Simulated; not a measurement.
Worked example: relaxation of the atoms of Li₃N (P1, 4 atoms in the cell) in the unnamed code.

Computed with revPBE, default PAW files made with PBE (plane waves; the unnamed code).

The change in words: atoms moved at random; relax: default → atoms; relax.f_tol: default → 0.1 eV/Å. Reference geometry:
```
CELL_PARAMETERS angstrom
      3.60973     0.00000     0.00000
     -1.80486     3.12612     0.00000
      0.00000     0.00000     3.85464
ATOMIC_POSITIONS crystal
  Li 0.00000 0.00000 0.50000
  Li 0.33333 0.66667 0.00000
  Li 0.66667 0.33333 0.00000
  N  0.00000 0.00000 0.00000
```

Reference input (self-consistent single point, DFT, revPBE, plane waves, default PAW files made with PBE): basis.ecutwfc = 420 eV; kpoints.mp_grid.grid = 11 11 9; hamiltonian.xc = revpbe; hamiltonian.pseudopotentials = {kind: paw} (the program's default PAW files); scf.occupations.method = gaussian; scf.occupations.width = 0.01 eV. This run's input differs from it in these lines:

Unnamed-code input:
```diff
@@ -7,6 +7,6 @@
   atoms:
-    - { symbol: Li, position: [0.000000, 0.000000, 0.500000] }
-    - { symbol: Li, position: [0.333333, 0.666667, 0.000000] }
-    - { symbol: Li, position: [0.666667, 0.333333, 0.000000] }
-    - { symbol: N, position: [0.000000, 0.000000, 0.000000] }
+    - { symbol: Li, position: [-0.007679, -0.007625, 0.497570] }
+    - { symbol: Li, position: [0.339274, 0.671723, -0.003083] }
+    - { symbol: Li, position: [0.668605, 0.330158, -0.002847] }
+    - { symbol: N, position: [-0.000200, 0.005743, 0.008359] }
 basis:
@@ -20,2 +20,4 @@
   occupations: { method: gaussian, width: 0.01 eV }
+relax:
+  f_tol: 0.1
 output:
```

Log, with long lists cut:

```
   [... SCF lines of the steps left out ...]
relax step   1: F+E_penalty+E_count = -1002.21834056 eV  Δ(F+E_penalty+E_count) = +0.000e0 eV  max|allowed force component| = 4.636e-1 eV/Å  Δτ_max = 0.0000 Å  (6 SCF iters, dr2 threshold 1.00e-4 eV, accepted)
relax step   2: F+E_penalty+E_count = -1002.22727535 eV  Δ(F+E_penalty+E_count) = -8.935e-3 eV  max|allowed force component| = 2.658e-1 eV/Å  Δτ_max = 0.0281 Å  (6 SCF iters, dr2 threshold 1.34e-5 eV, accepted)
relax step   3: F+E_penalty+E_count = -1002.23317909 eV  Δ(F+E_penalty+E_count) = -5.904e-3 eV  max|allowed force component| = 1.917e-3 eV/Å  Δτ_max = 0.0244 Å  (6 SCF iters, accepted)
relax step   4: F+E_penalty+E_count = -1002.23339448 eV  Δ(F+E_penalty+E_count) = -2.154e-4 eV  max|allowed force component| = 7.594e-3 eV/Å  Δτ_max = 0.0283 Å  (6 SCF iters, accepted)
relax step   5: F+E_penalty+E_count = -1002.23400379 eV  Δ(F+E_penalty+E_count) = -6.093e-4 eV  max|allowed force component| = 1.344e-2 eV/Å  Δτ_max = 0.0289 Å  (6 SCF iters, accepted)
relax step   6: F+E_penalty+E_count = -1002.23607436 eV  Δ(F+E_penalty+E_count) = -2.071e-3 eV  max|allowed force component| = 1.615e-2 eV/Å  Δτ_max = 0.0643 Å  (7 SCF iters, accepted)
Free energy (F): -1002.236074 eV
Internal energy: -1002.236074 eV  (E = F + TS)
E sigma→0 (E₀):  -1002.236074 eV
Fermi energy:    3.153856 eV
--- Forces (eV/Å), atoms counted from 1 ---
  atom   1  Li     0.00117731    -0.00159456    -0.00252288
  atom   2  Li    -0.00008803     0.00099440    -0.01496147
  atom   3  Li     0.00001017     0.00019224     0.01615025
  atom   4  N     -0.00109940     0.00040725     0.00133120
--- Stress (GPa, compression-positive) ---
        2.798404      -0.000135       0.000035
       -0.000135       2.796127      -0.000255
        0.000035      -0.000259       2.114252
  P = ⅓ Tr σ = 2.5696 GPa (25.696 kbar)
  The stress holds the Pulay correction. Without it, at fixed plane waves, as pw.x and ABINIT print it: P = 2.3858 GPa
   [... lines left out ...]
  atoms:
    - { symbol: Li, position: [-2.4623951487108732e-5, 0.0001810545017663961, 0.5000594922581563] }
    - { symbol: Li, position: [0.33332115903361254, 0.6665894680659614, -0.03163196644809837] }
    - { symbol: Li, position: [0.666664711718357, 0.33328216110408637, 0.031579550704219105] }
    - { symbol: N, position: [3.875319951755199e-5, -5.368367181420049e-5, -8.076514277021325e-6] }
```

The run met its loose force tolerance of 0.1 eV/Å, but it stopped short of the energy minimum: two Li atoms have left the N plane in opposite directions, and the remaining forces of about 0.016 eV/Å still push them further out. The final positions, energy and gap are those of this unfinished buckling.  The full log also holds: “iter 4 did not close the SCF: its close was put off for the readings that it lacked (scf_convergence_deferred on its scf_iter line)”. The full log also holds: “iter 4 did not close the SCF: its close was put off for the readings that it lacked (scf_convergence_deferred on its scf_iter line)”.

Summary of the result:
| Item | Result |
|---|---|
| Free energy E − TS (on the zero of these files) | -1002.2361 eV |
| Top of the valence band (on the code's own zero) | 2.63 eV |
| Gap on the k-point mesh | 1.05 eV |
| Pressure | 2.57 GPa |
| Largest force (vector length) | 0.016 eV/Å |
| Relaxation steps | 6 |

The starting cell comes from a database of computed structures (which also holds hypothetical and non-ambient phases and stackings), without a prior relaxation at this level. For this run, on top of that: atoms moved at random. The unnamed code's pressure includes its estimate of the finite-basis (Pulay) stress.

Cost on one core of a shared machine: roughly 3 min.
